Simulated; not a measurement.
# 1T (CdI2-type) CaI₂: properties by level of theory

```json
[
 {"level (code)": "LDA", "lattice parameter a (Å)": "…", "c axis length (Å)": "…"},
 {"level (code)": "PBE-D4", "lattice parameter a (Å)": "4.437", "c axis length (Å)": "6.909"},
 {"level (code)": "rVV10", "lattice parameter a (Å)": "…", "c axis length (Å)": "6.905"}
]
```

### Question
Fill in the missing entries.

### Answer

- LDA, lattice parameter a (Å): 4.350
- LDA, c axis length (Å): 6.762
- rVV10, lattice parameter a (Å): 4.481

Caveats: LDA has no dispersion term either, though it tends to give short spacings of layers, chains or molecules (LDA). The program's density-functional and Hartree–Fock values are scalar-relativistic unless marked +SOC, with PAW data made under PBE.

Static lattice: no zero-point or thermal effects.
